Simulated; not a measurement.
System: Ti vacancy in TiAl (P4/mmm) (neutral cell). All values below come from PBE, PAW (plane waves to 420 eV).

36-site cell at the relaxed PBE lattice, a 2×2×2 k-point mesh shifted by half a step, smearing 0.10 eV, spin-restricted, no finite-size correction. No zero-point or tunnelling terms. Forms of the defect that were not tried may lie lower.

Barriers: single points on a 4×4×4 k-point mesh shifted by half a step at the bands' geometries (they differ from the bands' own by up to 0.13 eV, and are uncertain by about as much).

The step: Al moves across to the other sublattice, leaving an antisite beside a new vacancy. Atoms about the jump, Cartesian Å from the middle of the jump, before and after:

```json
[
 {"atom": "Al1", "x0": "-0.69", "y0": "0.69", "z0": "0.99", "x1": "0.69", "y1": "-0.69", "z1": "-0.99"},
 {"atom": "Al2", "x0": "-0.69", "y0": "-2.13", "z0": "0.99", "x1": "-0.72", "y1": "-2.17", "z1": "1.01"},
 {"atom": "Al3", "x0": "2.13", "y0": "0.69", "z0": "0.99", "x1": "2.17", "y1": "0.72", "z1": "1.01"},
 {"atom": "Ti4", "x0": "-2.06", "y0": "-0.72", "z0": "-1.04", "x1": "-2.07", "y1": "-0.74", "z1": "-1.04"},
 {"atom": "Ti5", "x0": "0.72", "y0": "2.06", "z0": "-1.04", "x1": "0.74", "y1": "2.07", "z1": "-1.04"},
 {"atom": "Al6", "x0": "2.13", "y0": "-2.13", "z0": "0.99", "x1": "2.13", "y1": "-2.13", "z1": "1.01"},
 {"atom": "Ti7", "x0": "0.72", "y0": "-0.72", "z0": "3.03", "x1": "0.69", "y1": "-0.69", "z1": "3.01"}
]
```

### Question
Give the saddle-point geometry and the barrier.

### Answer

```
atom      x      y      z
----  -----  -----  -----
Al1    0.18  -0.18   0.01
Al2   -0.82  -2.28   1.04
Al3    2.28   0.82   1.04
Ti4   -2.17  -0.80  -1.08
Ti5    0.80   2.16  -1.08
Al6    2.10  -2.10   1.00
Ti7    0.71  -0.71   3.00
```
It lies 1.47 eV above the start and 0.64 eV above the end. The program found a first-order saddle point.
